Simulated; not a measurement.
# What Pb → Tl does to PbTiO3

Base system: PbTiO$_{3}$ (space group P4mm, No. 99; a = 3.860 Å, c = 4.260 Å).

Now apply this change: every Pb is replaced by Tl, then cell and atoms are relaxed.

Method: PBEsol (plane waves to 420 eV, PAW, no spin-orbit coupling). k-mesh 12×12×11 (Γ-centred); smearing 0.05 eV (Fermi–Dirac), for the changed cell.

The volume per atom decreases by 0.48 Å³ (12.70 Å³ → 12.22 Å³) and the density grows by 0.236 g/cm³, from 7.93 g/cm³ to 8.16 g/cm³. The c/a ratio decreases by 0.031 to 1.073 and the band gap becomes zero (base: 1.70 eV).

Final structure:

```xyz
5
Lattice="3.8471 0.0000 0.0000 0.0000 3.8471 0.0000 0.0000 0.0000 4.1271" Properties=species:S:1:pos:R:3 pbc="T T T"
Ti     1.9236     1.9236     1.8943
Tl     0.0000     0.0000     4.0877
O      1.9236     1.9236     3.6861
O      1.9236     0.0000     1.5753
O      0.0000     1.9236     1.5753
```

Cost of the whole job for the changed cell (relaxation, final SCF and bands): around 8 core-minutes (rough).

With Pb present, leaving out spin-orbit coupling can change the band edges. Whether these cells are dynamically stable was not tested. As relaxed here, TiTlO3 is a hypothetical phase, not in the database extracts checked. No Hubbard U is applied, and correlation can decide whether such a compound is a metal. All final runs are without spin polarisation. An odd electron count without spin: TiTlO3.

The program is an electronic-structure code.
